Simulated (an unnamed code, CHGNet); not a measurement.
## How the lattice parameter a of cubic perovskite LaAlO₃ (cubic high-temperature phase) moves with the method

No measured value is used here.

| level (code) | value (Å) |
|---|---|
| CHGNet 0.3.0 | 3.812 |
| LDA (unnamed code) | 3.738 |
| PBE (unnamed code) | 3.812 |
| PBE-D4 (unnamed code) | [?] |

### Question
Some entries are withheld; supply them.

### Answer

- PBE-D4 (unnamed code), value (Å): 3.786

CHGNet 0.3.0, LDA, PBE, PBE-D4: the relaxation could not lower the start's symmetry, so the cell can be a saddle point above a distorted one. Cutoffs and k meshes differ between the levels. The unnamed code's density-functional and Hartree–Fock values are scalar-relativistic unless marked +SOC, with PAW data made under PBE.

Machine-learned potentials (CHGNet 0.3.0) are trained on DFT data: a solid inside that data is no test of them.
